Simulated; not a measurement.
**A computed series for KNbO3: response to strain**

Consider KNbO$_{3}$ in the cubic perovskite structure (space group Pm-3m, No. 221; a = 4.0264 Å). Axes: x, y, z lie along the cube axes.

Strains are applied to the cell and any free atomic positions relax.

Computed with PBE (PAW; 420 eV plane waves; no spin-orbit coupling).

Notes on the quantities. energy relative to the base: free energy F.

```json
[
 {"variant": "base", "gap character": "indirect, R → Γ", "smallest direct gap": "2.18 eV", "band gap": "1.53 eV", "energy relative to the base": "0 meV/atom", "volume per atom": "13.06 Å³"},
 {"variant": "isotropic strain +1.32 %", "gap character": "indirect, R → Γ", "smallest direct gap": "2.11 eV", "band gap": "1.45 eV", "energy relative to the base": "+11 meV/atom", "volume per atom": "13.58 Å³"},
 {"variant": "uniaxial strain ε_xx = −3.62 %", "gap character": "indirect, A → Γ", "smallest direct gap": "2.21 eV", "band gap": "1.55 eV", "energy relative to the base": "+23 meV/atom", "volume per atom": "12.58 Å³"},
 {"variant": "uniaxial strain ε_zz = −0.45 %", "gap character": "indirect, A → Γ", "smallest direct gap": "2.19 eV", "band gap": "1.53 eV", "energy relative to the base": "+0.3 meV/atom", "volume per atom": "13.00 Å³"}
]
```

Stability against distortions was not tested. Many cubic perovskites are stable only at high temperature; tilts and polar distortions were not tested. This is not the structure that KNbO3 has at room temperature and ambient pressure. k-point labels follow each cell's own Brillouin zone.
